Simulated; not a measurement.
Input and output of a dielectric-response calculation for CsCaH3 (Pm-3m, 5 atoms in the cell).

Method: LDA (PW92), default PAW files made with PBE (plane waves).

```
CELL_PARAMETERS angstrom
      4.59808     0.00000     0.00000
      0.00000     4.59808     0.00000
      0.00000     0.00000     4.59808
ATOMIC_POSITIONS crystal
  Cs 0.00000 0.00000 0.00000
  Ca 0.50000 0.50000 0.50000
  H  0.50000 0.00000 0.50000
  H  0.00000 0.50000 0.50000
  H  0.50000 0.50000 0.00000
```

Reference input (self-consistent single point, DFT, LDA (PW92), plane waves, default PAW files made with PBE): basis.ecutwfc = 420 eV; kpoints.mp_grid.grid = 6 6 6; hamiltonian.xc = lda; hamiltonian.pseudopotentials = {kind: paw} (the program's default PAW files); scf.occupations.method = fixed. This run's input differs from it in these lines:

Input:
```diff
@@ -15,3 +15,3 @@
 kpoints:
-  mp_grid: { grid: [6, 6, 6] }
+  mp_grid: { grid: [4, 4, 4] }
 hamiltonian:
@@ -21,6 +21,3 @@
   occupations: { method: fixed }
-output:
-  forces: true
-  eigenvalues: true
-  stress: true
+dielectric: {}
```

Output (repeated stretches shortened):

```
SCF iter   1: F=—  HF=-7326.597361 eV  |F-HF|=—  |Δ(HF+E_count)|=         —  Δρ=1.02e-2  dr2=9.18e-2  ethr=1.77e-3  ⟨swp⟩=4.4  Hψ=1378  notcnv=0  defer=33
all-band conjugate gradients solve this SCF's bands
preconditioner: auto → Resta (q_TF=auto, 2.130 Å⁻¹)
SCF iter   2: F=—  HF=-7326.569612 eV  |F-HF|=—  |Δ(HF+E_count)|=   2.77e-2  Δρ=4.28e-3  dr2=1.69e-2  ethr=4.17e-4  ⟨swp⟩=1.5  Hψ=450  notcnv=0  defer=30
   [... lines left out ...]
SCF iter   5: F=—  HF=-7326.563857 eV  |F-HF|=—  |Δ(HF+E_count)|=   3.85e-6  Δρ=3.45e-5  dr2=4.88e-7  ethr=2.96e-8  ⟨swp⟩=2.2  Hψ=461  notcnv=0  defer=21
SCF iter   6: F=—  HF=-7326.563856 eV  |F-HF|=—  |Δ(HF+E_count)|=   4.83e-8  Δρ=1.84e-6  dr2=2.96e-9  ethr=2.22e-9  ⟨swp⟩=2.0  Hψ=396  notcnv=0  defer=18
SCF iter   7: F=—  HF=-7326.563856 eV  |F-HF|=—  |Δ(HF+E_count)|=   1.22e-9  Δρ=6.51e-7  dr2=2.46e-10  ethr=1.00e-12  ⟨swp⟩=9.3  Hψ=1563  notcnv=0
SCF iter   8: F=-7326.563856 eV  HF=-7326.563856 eV  |F-HF|=3.64e-12  |Δ(HF+E_count)|=  1.27e-10  Δρ=1.17e-7  dr2=9.75e-12  ethr=1.00e-12  ⟨swp⟩=2.0  Hψ=558  notcnv=0
SCF 1 converged in 8 iterations: F = -7326.563856 eV  dr2 = 9.75e-12
DFPT response loops at Γ: preconditioner auto → none (the input reference at scf.mixing.eps_inf says where Resta's filter doesn't serve); β = 0.50 …
── the response to a field inside a basis, on 4×4×4 k-points: an SCF that follows is theirs, and a resumed run solves both again ──
Crystal: 5 atoms, lattice volume = 97.214 Å³
Bands: 12, of which v1, the nominal top of the filled ones, is band 11 counted from 1 (10 counted from 0)
k-points: 4 of 64
Initial density: handed on by an earlier stage of this run
Initial wavefunctions: pseudopotential atomic-orbital guess (no wavefunctions were taken with the density)
Eigensolver: Dense (4 Hₖ)
   [... lines left out ...]
Free energy (F): -7326.563856 eV
Fermi energy:    2.913914 eV
   [... lines left out ...]
        -0.00000    0.00000   -0.93896
    site 4:
        -0.93896   -0.00000    0.00000
         0.00000   -0.93896    0.00000
        -0.00000    0.00000   -1.14711
  Z* charge neutrality: 7.950e-4 e pre-enforcement
  solved inside a basis spanned on kpoints, on 4×4×4 k-points, its susceptibility summed on 8×8×8: ε∞ is read to err by 8.1e-3, Z* by 1.1e-2 e (field_mesh …
```

The ground state converged in 8 iterations; with the second self-consistent solution, inside the basis used for the response, the run took 11 in all.

Summary of the result:
* **Free energy E − TS (on the zero of these files)**: -7326.5639 eV
* **Top of the valence band (on the code's own zero)**: 2.91 eV
* **Gap on the k-point mesh**: 2.79 eV
* **ε∞ at this k-point mesh, which may be far from converged in small-gap cells (xx, yy, zz)**: 3.66, 3.66, 3.66
* **Born charges at this mesh (mean of the diagonal, e)**: Cs 1.11, Ca 1.92, H -1.01, H -1.01, H -1.01

The starting cell comes from a database of computed structures (which also holds hypothetical and non-ambient phases and stackings), without a prior relaxation at this level. Its lattice was rescaled by up to half a per cent.
